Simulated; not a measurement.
**SnSe2: response to strain**

Start from SnSe2 in the CdI2 type structure (space group P-3m1, No. 164; a = 3.7936 Å, c = 5.7438 Å; layered, stacked along the Cartesian z axis).

Strains are applied to the cell and any free atomic positions relax.

All numbers come from an electronic-structure code, PBEsol-D3(BJ), PAW, cutoff 420 eV, without spin-orbit coupling.

Notes on the quantities. energy relative to the base: free energy F.

```tsv
change	energy relative to the base	shortest interatomic distance	band gap
base	0 meV/atom	2.704 Å	zero
isotropic strain −3.00 %	+34 meV/atom	2.667 Å	zero
isotropic strain −2.50 %	?	2.673 Å	zero
isotropic strain −1.50 %	+8.1 meV/atom	2.685 Å	zero
isotropic strain +0.50 %	+0.8 meV/atom	2.711 Å	0.05 eV
isotropic strain +1.00 %	?	2.717 Å	0.09 eV
isotropic strain +1.50 %	+7.2 meV/atom	2.723 Å	0.12 eV
isotropic strain +2.00 %	+13 meV/atom	2.729 Å	0.15 eV
isotropic strain +2.50 %	+19 meV/atom	2.736 Å	0.18 eV
isotropic strain +3.00 %	+27 meV/atom	2.742 Å	0.20 eV
```

Q: Some entries are withheld; estimate them.

A: 
- isotropic strain −2.50 %, energy relative to the base: +23 meV/atom
- isotropic strain +1.00 %, energy relative to the base: +3.3 meV/atom

The mesh was chosen for an insulator and is coarse for the gapless case. Whether these cells are dynamically stable was not tested. All final runs are without spin polarisation. Gaps under 0.05 eV, about the width of the smearing, are given as zero. The zero or small gap of SnSe2 can change with the level of theory.
